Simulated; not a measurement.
Consider As in the A7 type structure (space group R-3m, No. 166; a = 3.784 Å, c = 10.107 Å (hexagonal axes); layered).

Calculations: PBE-D3(BJ), PAW, 420 eV (no SOC), earlier PAW set.

Free-standing slabs (2 atom(s) a layer) normal to the stacking axis with 15 Å of vacuum; in-plane cell relaxed.

One change was made to it. Results:

The excess energy per area of both faces (slab less bulk energy over the cell's area: twice a surface energy) comes out as 0.8 J/m² (uncertain by up to 0.1 J/m²); the shortest interatomic distance falls by 0.020 Å, from 2.535 Å to 2.515 Å; the band gap is still zero.

Which of these changes matches the shifts?
(A) 4 layers
(B) 2 layers
(C) 1 layer

A, 4 layers. For comparison, the band gap in the other runs: 1 layer gives 1.53 eV; 2 layers gives 0.13 eV.

Slab and bulk use different k-meshes, which limits the precision of the excess energy. Stability against distortions was not tested. A zero or small gap of As can be the functional's error rather than a property of the material.
